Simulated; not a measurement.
Effect of biaxial strain +1.50 %, plane normal [001], relaxed out of plane on Nb

The reference is Nb in the bcc (W type) structure (space group Im-3m, No. 229; a = 3.311 Å; relaxed with 0.1 eV smearing). Axes: x, y, z lie along the cube axes.

It is then changed as follows: tensile biaxial strain of 1.50 % in the plane normal to [001], as in epitaxy on a mismatched substrate; the out-of-plane cell vector and the atoms relax.

Method: PBE, PAW, 420 eV (spin-orbit coupling left out). k-mesh 28×28×28 (Γ-centred); smearing 0.1 eV (Fermi–Dirac).

* **Space group**: I4/mmm (No. 139) (base Im-3m (No. 229))
* **Shortest interatomic distance**: 288.1 pm (base 286.8 pm)
* **Energy relative to the base (free energy F)**: +5.5 meV/atom
* **Pressure (mean of the normal stresses, compression positive)**: -2.1 GPa (base 0.0 GPa)
* **Band gap**: zero (base zero)
* **Out-of-plane strain**: -1.67 %
* **Ratio −ε⊥/ε∥**: 1.11
* **Mean in-plane stress (compression positive)**: -3.1 GPa

Final structure (turned so that z lies along the plane normal):

```yaml
crystal:
  lattice:
    - [3.36114, 0.00000, 0.00000]
    - [0.00000, 3.36114, 0.00000]
    - [1.68057, -1.68057, 1.62806]
  atoms:
    - { symbol: Nb, position: [0.00000, 0.00000, 0.00000] }
```

Whether these cells are dynamically stable was not tested. The final runs are not spin-polarised.
